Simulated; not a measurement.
## Worked example: self-consistent single point of ScBi (Fm-3m, 2 atoms in the cell) in the unnamed code

Method of the run: LDA (PW92), PAW files made with PBE (plane waves; the unnamed code).

Input:

Unnamed-code input:
```yaml
crystal:
  lattice:
    - [0.000000, 3.077759, 3.077759]
    - [3.077759, 0.000000, 3.077759]
    - [3.077759, 3.077759, 0.000000]
  atoms:
    - { symbol: Sc, position_ang: [3.077759, 3.077759, 3.077759] }
    - { symbol: Bi, position_ang: [0.000000, 0.000000, 0.000000] }
basis:
  ecutwfc: 420.0
kpoints:
  mp_grid: { grid: [8, 8, 8] }
hamiltonian:
  xc: lda
  pseudopotentials: { paw: { folder: ./paw }, kind: paw }
scf:
  occupations: { method: gaussian, width: 0.2 }
output:
  forces: true
  eigenvalues: true
  stress: true
```

Log, with long lists cut:

```
WARN dft: RAYON_NUM_THREADS=1 ignored (pool sized by the plan → 1); use --threads N
Pseudopotentials: kind: paw
Pseudopotential: Sc, paw, valence charge 11
Pseudopotential: Bi, paw, valence charge 15
Crystal: 2 atoms, lattice volume = 58.309 Å³
Basis set: ecut = 420 eV, 1139 PW (Γ)
Bands: 17, of which v1, the nominal top of the filled ones, is band 13 counted from 1 (12 counted from 0)
Symmetry: 48 space group operations
Space group: Fm-3m (ITA 225), of the structure as read, at distance tolerance 3.9e-5 Å
k-points: 29 of 512
PAW frozen core: Sc, regenerated for the run's functional, and the local potential with it
PAW frozen core: Bi, regenerated for the run's functional, and the local potential with it
Initial density: superposition of atomic densities (chi_scale 0.1, normalization cell, long waves kept (reshape's long-wave potential 0.00 eV rms))
Initial wavefunctions: pseudopotential atomic-orbital guess
Eigensolver: davidson
Functional: x = slater, c = lda
SCF iter   1: F=—  HF=-14178.436787 eV  |F-HF|=—  |Δ(HF+E_count)|=         —  Δρ=3.37e-2  dr2=9.67e-1  ethr=3.10e-3  ⟨swp⟩=5.0  Hψ=2082  notcnv=0
all-band conjugate gradients solve this SCF's bands
preconditioner: auto → Kerker (q_TF=auto, 2.385 Å⁻¹)
SCF iter   2: F=—  HF=-14178.222380 eV  |F-HF|=—  |Δ(HF+E_count)|=   2.14e-1  Δρ=1.38e-2  dr2=8.21e-2  ethr=3.10e-3  ⟨swp⟩=2.6  Hψ=990  notcnv=0
SCF iter   3: F=—  HF=-14178.220469 eV  |F-HF|=—  |Δ(HF+E_count)|=   1.91e-3  Δρ=6.79e-3  dr2=1.84e-2  ethr=3.16e-4  ⟨swp⟩=2.9  Hψ=866  notcnv=0
SCF iter   4: F=—  HF=-14178.222113 eV  |F-HF|=—  |Δ(HF+E_count)|=   1.64e-3  Δρ=1.43e-3  dr2=1.14e-3  ethr=7.08e-5  ⟨swp⟩=2.2  Hψ=747  notcnv=0
SCF iter   5: F=—  HF=-14178.222221 eV  |F-HF|=—  |Δ(HF+E_count)|=   1.08e-4  Δρ=3.51e-4  dr2=1.10e-4  ethr=4.40e-6  ⟨swp⟩=1.9  Hψ=546  notcnv=0
SCF iter   6: F=—  HF=-14178.222215 eV  |F-HF|=—  |Δ(HF+E_count)|=   5.15e-6  Δρ=8.56e-5  dr2=6.80e-6  ethr=4.23e-7  ⟨swp⟩=2.8  Hψ=814  notcnv=0
SCF iter   7: F=—  HF=-14178.222218 eV  |F-HF|=—  |Δ(HF+E_count)|=   2.13e-6  Δρ=2.67e-5  dr2=3.53e-7  ethr=2.62e-8  ⟨swp⟩=2.0  Hψ=583  notcnv=0
SCF iter   8: F=-14178.222218 eV  HF=-14178.222218 eV  |F-HF|=1.20e-8  |Δ(HF+E_count)|=   2.45e-8  Δρ=4.11e-6  dr2=1.83e-8  ethr=3.85e-10  ⟨swp⟩=5.0  Hψ=1964  notcnv=0
SCF 1 converged in 8 iterations: F = -14178.222218 eV  dr2 = 1.83e-8
SCF converged after 8 iterations
Free energy (F): -14178.222218 eV
Harris-Foulkes:  -14178.222218 eV  (|F-HF|=1.20e-8)
Internal energy: -14178.211737 eV  (E = F + TS)
E sigma→0 (E₀):  -14178.216977 eV
Entropy (-TS):   -0.010481 eV (-5.240 meV/atom)
Fermi energy:    9.564437 eV
--- Per-component energies (eV) ---
  E_band       = -277.016424
  E_kinetic    = 462.800069
  E_local      = -2191.191420  (includes V_loc(G=0)·N_el)
  E_nonlocal   = 557.998037
  E_hartree    = 801.891041
  E_xc         = -234.069216
  E_vxc        = -234.773152  (∫ρ·V_xc dr)
  E_paw        = -11299.825270  (= ΣΔE_a)
  E_vpaw       = -475.632281  (= ΣTr[D̂ρ^β])
  E_aug_tail   = 0.000234  (compensation charges beyond the density's cutoff)
  E_ewald      = -2276.115315
  E_core_change = 0.300102  (= ΣΔE_core)
  E_smearing   = -0.010481  (= −TS)
  E_closure    = 0.000000  (closes the sum)
  Σ components = -14178.222218   (vs F -14178.222218, Δ=0.00e0)
--- Forces (eV/Å), atoms counted from 1 ---
  atom   1  Sc     0.00000000     0.00000000    -0.00000000
  atom   2  Bi     0.00000000    -0.00000000     0.00000000
  max |Σ_I F_I| component: 2.78e-29 eV/Å
--- Stress (GPa, compression-positive) ---
       -7.256175       0.000000       0.000000
       -0.000000      -7.256175      -0.000000
        0.000000       0.000000      -7.256175
  P = ⅓ Tr σ = -7.2562 GPa (-72.562 kbar)
  The stress holds the Pulay correction. Without it, at fixed plane waves, as pw.x and ABINIT print it: P = -7.2669 GPa
--- Band table (eV; the first three rows and the last of 29) ---
  k-point 0: bands = ["-40.3198", "-19.1916", "-19.1916", "-19.1916", "-12.4631", "-12.4631", "-12.4156", "-12.4156", "-12.4156", "-1.8712", "10.1719", "10.1719", "10.1719", "10.5079", "10.5079", "10.6148", "10.6148"]
  k-point 1: bands = ["-40.3196", "-19.1951", "-19.1928", "-19.1928", "-12.4604", "-12.4604", "-12.4147", "-12.4138", "-12.4138", "-1.7457", "8.8568", "9.4946", "9.4946", "10.3212", "10.3212", "10.5478", "11.6878"]
  k-point 2: bands = ["-40.3192", "-19.2036", "-19.1957", "-19.1957", "-12.4541", "-12.4541", "-12.4125", "-12.4092", "-12.4092", "-1.4091", "7.0775", "8.7033", "8.7033", "10.5513", "10.5513", "10.6550", "12.7980"]
  k-point 28: bands = ["-40.3182", "-19.2050", "-19.2050", "-19.2040", "-12.4631", "-12.4459", "-12.4079", "-12.4079", "-12.3932", "-0.6703", "6.8935", "6.8935", "7.3365", "10.9209", "10.9209", "11.1545", "11.2531"]
```

The run converged in 8 iterations.

The starting cell comes from a database of computed structures (which also holds hypothetical and non-ambient phases and stackings), without a prior relaxation at this level. Its lattice was rescaled by a random factor within 2.5 % of one. Spin-orbit coupling is off. With a pressure of about -7 GPa the cell is away from its equilibrium volume at this level. The unnamed code's pressure includes its estimate of the finite-basis (Pulay) stress.
